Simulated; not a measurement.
Start from Cu3N (space group Pm-3m, No. 221; a = 3.7649 Å).

The other end (x = 1) is Zn3N (space group Pm-3m, No. 221; a hypothetical phase, not in the database extracts checked): 16.82 Å³/atom, gap zero; this end may not be an ambient phase.

Method: PBEsol, PAW, 420 eV (no spin-orbit coupling).

Modification: Zn replaces 83.3 % of the Cu, ordered in a cell of 8 atoms (starting symmetry I4/mmm) and fully relaxed.

Starting cell:

```
Zn5CuN2
1.0
   -4.01973    -4.01973     0.00000
   -4.01973     0.00000    -4.01973
    0.00000    -4.01973    -4.01973
N Zn Cu
2 5 1
Direct
  0.00000   0.00000   0.00000
  0.50000   0.50000   0.50000
  0.75000   0.75000   0.25000
  0.25000   0.25000   0.75000
  0.25000   0.75000   0.75000
  0.75000   0.25000   0.25000
  0.75000   0.25000   0.75000
  0.25000   0.75000   0.25000
```

Task: How does this affect the mixing energy, deviation of the volume from the linear and mean first-shell distances?

Result: The mixing energy comes out as +0.02 eV/atom (to 0.01 eV only: unlike meshes or grids) (against an end that may be hypothetical); the deviation of the volume from the linear (Vegard-type) interpolation amounts to 0.0 %; the mean first-shell distances comes out as Cu–N 1.908 Å (end compound 1.882 Å), Zn–N 2.031 Å (end compound 2.033 Å).

Each cell is one ordered arrangement of few atoms, which overstates ordering effects compared with a random alloy. Stability against distortions was not tested. All final runs are without spin polarisation. An odd electron count without spin: Zn5CuN2 and Zn3N. Zn3N has a high density of states at the Fermi level and may be magnetic at this level. Gaps under 0.05 eV, about the width of the smearing, are given as zero. The zero or small gap of Cu3N can change with the level of theory.
